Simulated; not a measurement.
The reference is K$_{2}$Sn$_{2}$O$_{3}$ (space group R-3m, No. 166; a = 6.022 Å, c = 14.089 Å (hexagonal axes)).

Modification: the cell is scaled by 0.9753 in all directions, atoms relaxed at fixed cell.

Levels (PAW): PBEsol (420 eV, no spin-orbit coupling); r2SCAN (500 eV, no spin-orbit coupling).

The geometry is relaxed with PBEsol.

| Property | Value |
|---|---|
| PBEsol pressure | 2.81 GPa |
| PBEsol gap character | direct at Γ |
| PBEsol lowest conduction level above the VBM at special points | Γ 0.73 eV; S₂ 1.48 eV; S₀ 1.48 eV; H₂ 1.58 eV |

Question: How does going to r2SCAN change the pressure, gap character and lowest conduction level above the VBM at special points?

Answer: The pressure increases by 0.21 GPa to 3.02 GPa; the gap character stays direct at Γ; the lowest conduction level above the VBM at special points becomes Γ 1.06 eV; S₂ 1.81 eV; S₀ 1.81 eV; H₂ 1.91 eV (PBEsol: Γ 0.73 eV; S₂ 1.48 eV; S₀ 1.48 eV; H₂ 1.58 eV).

Single points use the geometry relaxed with PBEsol. Their cutoffs differ, which shifts pressures a little. The cells carry an imposed strain or load. Whether these cells are dynamically stable was not tested.
